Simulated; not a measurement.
**One structure in several materials: (110) film, 2 layers, bare**

These are PBE (plane waves to 420 eV, PAW) values and carry that method's errors.

Model cells with vacuum, each cut from its own PBE crystal and relaxed in the symmetry of the start; in-plane lattice held, smallest surface cell. In all but Ca the two layers relax much closer together than in the crystal (in Pt and Au to about half the spacing or less), so these are strongly flattened films, not models of the thick metal's (110) surface. Spin was allowed only where a name says so.

Scalar-relativistic, no spin-orbit coupling.

| material | work function (eV) |
|---|---|
| Ca (fcc) | 2.82 |
| Al (fcc) | 4.07 |
| Ni (fcc), spin-polarised, net moment 1.5 μB | 4.56 |
| Pt (fcc), spin-polarised, net moment 0.0 μB | 5.51 |
| Cu (fcc) | 4.32 |
| Rh (fcc), spin-polarised, net moment 0.0 μB | 5.09 |
| Ag (fcc) | [?] |
| Au (fcc) | [?] |
| Ir (fcc), spin-polarised, net moment 0.0 μB | 5.23 |

Question: Fill in the missing entries.

Answer: 
- Ag (fcc), work function (eV): 3.90
- Au (fcc), work function (eV): 4.81
